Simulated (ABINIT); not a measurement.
ABINIT is run on LuH₂ (Fm-3m, 3 atoms in the cell), and the run fails. The aim is a self-consistent single point with DFT, PBEsol, plane waves, PAW (JTH v2.0 PBE PAW, files made for PBE).

Cell that was meant: a = 3.5589 Å, b = 3.5589 Å, c = 3.5589 Å, α = 60.00°, β = 60.00°, γ = 60.00°.

Part of the input:

```
         0.0000000000    0.0000000000    0.0000000000
         0.2500000000    0.2500000000    0.2500000000
         0.7500000000    0.7500000000    0.7500000000
ecut 30 eV
pawecutdg 1633 eV
pawxcdev 0
ixc -116133
```

The program printed (abridged):

```
 Radial grid used for Vloc is grid 1
 Radial grid used for pseudo valence density is grid 1
 Mesh size for Vloc has been set to 1280 to avoid numerical noise.
 Compensation charge density is not taken into account in XC energy/potential
 beta integral value:      -0.299054E+00
 pspatm: atomic psp has been read  and splines computed

   2.03109159E+03                                ecore*ucvol(ha*bohr**3)
 ==== Info on pseudopotentials ====
  PAW calculation
  Number of pseudopotentials ..    2
  Number of types of atoms   ..    2
  Scalar calculation (no spin-orbit term)
  Nonlocal part applied using real spherical harmonics
  Max number of non-local projectors over l and type   2
  Highest angular momentum +1 .......   4
  Max number of (l,n)   components ..   8
  Max number of (l,m,n) components ..  32

 Pseudo-Core Charge Info:
   Number of radial points for pseudo-core charge ..    1
   XC core-correction treatment (optnlxccc) ........    1
   Radius for pseudo-core charge for each type .....

  - Atom type    1 has pseudo-core radius .. 80.0000
  - Atom type    2 has pseudo-core radius .. 80.0000

 Info on the Q-grid used for form factors in spline form:
   Number of q-points for radial functions ffspl ..   3001
   Number of q-points for vlspl ...................   3001
   vloc is computed in Reciprocal Space

  XC functional for type 1 is -101130
  XC functional for type 2 is -101130

--- !ERROR
src_file: m_gstate.F90
src_line: 617
mpi_rank: 0
message: |
    Number of bands nband= 19 > number of planewaves npw= 7
    The number of eigenvectors cannot be greater that the size of the Hamiltonian!
    Action: decrease nband or, alternatively, increase ecut
...

 abinit_abort: decision taken to exit. Check above messages for more info
Abort(13) on node 0 (rank 0 in comm 0): application called MPI_Abort(MPI_COMM_WORLD, 13) - process 0

--- !ERROR
src_file: m_gstate.F90
src_line: 617
mpi_rank: 0
message: |
    Number of bands nband= 19 > number of planewaves npw= 7
    The number of eigenvectors cannot be greater that the size of the Hamiltonian!
    Action: decrease nband or, alternatively, increase ecut
...
```

Problem. From the messages shown, name the fault and mend the input.

Solution. The fault is an energy in the wrong unit; here the program stops on it instead of giving results. To fix it, read the 30 as hartree, not eV, and write it as 30 Ha or as about 816 eV. The program stopped before any SCF iteration.

The sound input it was made from differs as follows (other fixes are possible):
```diff
-ecut 30 eV
+ecut 816 eV
```

With that input, the run converged in 39 iterations: free energy E − TS -7588.65 eV; Fermi level (on the code's own zero) 6.16 eV; pressure -3.73 GPa (DFT, PBEsol, plane waves, PAW (JTH v2.0 PBE PAW, files made for PBE)).

On the sound input: the starting cell comes from a database of published, mostly measured structures (it also holds non-ambient and calculated ones), without a prior relaxation at this level. The potentials were made for another functional than the one used. With a pressure of about -4 GPa the cell is away from its equilibrium volume at this level.
